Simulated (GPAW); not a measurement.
# Parameter sweep on BAs (F-43m, 2 atoms in the cell)

```
CELL_PARAMETERS angstrom
      0.00000     2.41083     2.41083
      2.41083     0.00000     2.41083
      2.41083     2.41083     0.00000
ATOMIC_POSITIONS crystal
  B  0.25000 0.25000 0.25000
  As 0.00000 0.00000 0.00000
```

Base run A: GPAW with PBE, GPAW PAW datasets PBE (gpaw-data 1.0.1), self-consistent single point.

Its settings: mode = pw; ecut = 950 eV; xc = PBE; kpts = 6 6 6; mesh shift (steps) = 0.5 0.5 0.5; occupations.name = fermi-dirac; occupations.width = 0 eV; nbands = -8; convergence.bands = -6; symmetry.symmorphic = false; symmetry.tolerance = 0.0005; maxiter = 100.

The starting cell comes from a database of computed structures (which also holds hypothetical and non-ambient phases and stackings), without a prior relaxation at this level. Its lattice was rescaled by a random factor within 2.5 % of one.

The half-shifted mesh misses Γ, where the valence band maximum of BAs lies, so the gaps on the mesh are well above the true band gaps of each functional.

Runs:
- B: xc: PBE → LDA; potentials: GPAW PAW datasets LDA (gpaw-data 1.0.1) [LDA (Perdew-Wang 92)]
- C: xc: PBE → PBEsol; potentials: GPAW PAW datasets PBEsol (made by gpaw-setup) [PBEsol]
- D: xc: PBE → RPBE; potentials: GPAW PAW datasets RPBE (gpaw-data 1.0.1) [RPBE]
- E: xc: PBE → revPBE; potentials: GPAW PAW datasets revPBE (gpaw-data 1.0.1) [revPBE]
- F: xc: PBE → BLYP; potentials: GPAW PAW datasets BLYP (made by gpaw-setup) [BLYP]
- G: xc: PBE → MGGA_X_R2SCAN+MGGA_C_R2SCAN [r2SCAN]
- H: xc: PBE → PW91; potentials: GPAW PAW datasets PW91 (made by gpaw-setup) [PW91]
- I: xc: PBE → vdW-DF2 (libvdwxc) [vdW-DF2]
- J: xc: PBE → vdW-DF-cx (libvdwxc) [vdW-DF-cx]

```json
[
 {"run": "A", "gap on the mesh (eV)": "1.731"},
 {"run": "B", "gap on the mesh (eV)": "1.671"},
 {"run": "C", "gap on the mesh (eV)": "1.629"},
 {"run": "D", "gap on the mesh (eV)": "1.768"},
 {"run": "E", "gap on the mesh (eV)": "1.755"},
 {"run": "F", "gap on the mesh (eV)": "1.957"},
 {"run": "G", "gap on the mesh (eV)": "1.956"},
 {"run": "H", "gap on the mesh (eV)": "1.728"},
 {"run": "I", "gap on the mesh (eV)": "2.022"},
 {"run": "J", "gap on the mesh (eV)": "1.680"}
]
```

Run H against A: The gap on the mesh moves little (1.731 to 1.728 eV).

Run F against A: The gap on the mesh goes from 1.731 to 1.957 eV.
